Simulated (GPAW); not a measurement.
## How a calculation on ZnO (P6_3mc, 12 atoms in the cell) responds to its settings

```yaml
crystal:
  lattice:
    - [3.17189, 0.00000, 0.00000]
    - [-1.58594, 2.74694, 0.00000]
    - [0.00000, 0.00000, 15.56433]
  atoms:
    - { symbol: Zn, position: [0.00000, 0.00000, 0.00000] }
    - { symbol: Zn, position: [0.00000, 0.00000, 0.50000] }
    - { symbol: Zn, position: [0.66667, 0.33333, 0.83325] }
    - { symbol: Zn, position: [0.33333, 0.66667, 0.33325] }
    - { symbol: Zn, position: [0.66667, 0.33333, 0.16650] }
    - { symbol: Zn, position: [0.33333, 0.66667, 0.66650] }
    - { symbol: O, position: [0.00000, 0.00000, 0.87460] }
    - { symbol: O, position: [0.00000, 0.00000, 0.37460] }
    - { symbol: O, position: [0.66667, 0.33333, 0.70785] }
    - { symbol: O, position: [0.33333, 0.66667, 0.20785] }
    - { symbol: O, position: [0.66667, 0.33333, 0.04150] }
    - { symbol: O, position: [0.33333, 0.66667, 0.54150] }
```

Base run A: GPAW with PBEsol, GPAW PAW datasets PBEsol (made by gpaw-setup), self-consistent single point.

Its settings: mode = pw; ecut = 900 eV; xc = PBEsol; kpts = 5 5 1; mesh shift (steps) = 0 0 0; occupations.name = methfessel-paxton; occupations.width = 0.136 eV; occupations.order = 0; nbands = -20; convergence.density = 1e-05 e/electron; symmetry.symmorphic = false; symmetry.tolerance = 0.0005; maxiter = 120.

The starting cell was generated: these elements placed on a structure prototype, without a prior relaxation; it need not be a known phase or ordering of this composition. Its lattice was rescaled by a random factor within 2.5 % of one.

ΔF is the free energy per atom less that of run A. A dash stands where there is no value to compare (another energy zero or no entropy term, no result, no spin, no clean gap, or a mesh too coarse for one). 

```
run  nbands, convergence.bands  ΔF (meV/atom)  largest force (eV/Å)         ending
---  -------------------------  -------------  --------------------  -------------
A                 -20, default           0.00                 0.098      converged
B                  -8, default           0.00                 0.098      converged
C                      -8, all              –                     –  not converged
D                       -8, -2           0.00                 0.098      converged
E                  -8, CBM+1.0           0.00                 0.098      converged
```

Run D against A: The free energy hardly moves (within 1 meV/atom) and the largest force stays at 0.098 eV/Å.

Run E against A: The free energy hardly moves (within 1 meV/atom) and the largest force stays at 0.098 eV/Å.

Run B against A: The free energy is nearly the same (within 1 meV/atom) and the largest force stays at 0.098 eV/Å.
